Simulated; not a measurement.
Input:

End structure of the (101) surface of theta Al2O3 (a metastable polymorph) in its 1x1 cell (cut with top plane 2 Al, bottom plane 2 Al), relaxed from an ideal cut (the real face may reconstruct), outermost plane spacing 0.23 Å in the ideal cut (one of several cuts of this face), with 2 Al a cell over the bulk's ratio:

```xyz
52
Lattice="2.9409 0.0000 0.0000 0.0000 14.4009 0.0000 0.0000 0.0000 28.0000" Properties=species:S:1:pos:R:3 pbc="T T T"
Al     1.4704     0.9123     8.3379
Al     1.4704    10.4731     8.4314
Al     1.4704     3.9181     8.9753
O      0.0000     9.8420     9.2925
O      0.0000     0.1620     9.4354
O      1.4704    12.1961     9.2398
O      0.0000     4.8125     9.1258
O      1.4704     2.2828     9.6656
O      1.4704     7.2500     9.6623
Al     0.0000    12.8132    10.0143
Al     0.0000     6.5009    10.3220
Al     0.0000     1.5516    10.8863
Al     0.0000     9.3054    11.0196
O      1.4704     0.7636    11.7010
O      1.4704     5.5525    11.6057
O      0.0000     3.1694    11.7533
O      1.4704    10.1311    11.6431
O      0.0000     7.7212    11.8690
O      0.0000    12.4539    11.7505
Al     1.4704     3.9630    12.4035
Al     1.4704    11.6959    12.7034
Al     1.4704     6.9759    12.9204
Al     1.4704     0.4604    13.4612
O      0.0000     6.2055    13.8715
O      0.0000    11.0417    13.9302
O      1.4704     8.5672    13.9889
O      0.0000     1.2307    14.0111
O      1.4704    13.1570    14.0698
O      1.4704     3.5924    14.1285
Al     0.0000     9.3374    14.5388
Al     0.0000     2.8219    15.0796
Al     0.0000    12.5028    15.2966
Al     0.0000     5.8348    15.5965
O      1.4704    11.7448    16.2495
O      1.4704     2.0766    16.1310
O      0.0000    14.0676    16.3569
O      1.4704     6.6284    16.2467
O      0.0000     4.2454    16.3943
O      0.0000     9.0342    16.2990
Al     1.4704     0.4924    16.9804
Al     1.4704     8.2462    17.1137
Al     1.4704     3.2969    17.6780
Al     1.4704    11.3855    17.9857
O      0.0000     2.5479    18.3377
O      0.0000     7.5150    18.3344
O      1.4704     4.9853    18.8742
O      0.0000    12.0026    18.7602
O      1.4704     9.6359    18.5646
O      1.4704    -0.0442    18.7075
Al     0.0000     5.8797    19.0247
Al     0.0000    13.7256    19.5686
Al     0.0000     8.8855    19.6621
```

Model: 52-atom slab, Al22O30, 11.6 Å thick at the start, 9x2x1 mesh, Fermi-Dirac 0.025 eV, dipole correction, single point; on the structure that PBE left under its start's symmetry; no spin (no spin-polarised run to compare, though such a face may carry moments), no spin-orbit, no U. The slab shows no gap over 0.04 eV on its mesh.

### Question
What is the computed work function of the top face (r2SCAN, at the PBE geometry run with an electronic-structure code)?

### Answer
4.61 eV

### Question
Estimate the ionisation potential (bulk valence edge below the top vacuum level) that r2SCAN, at the PBE geometry returns for this input.

### Answer
7.84 eV
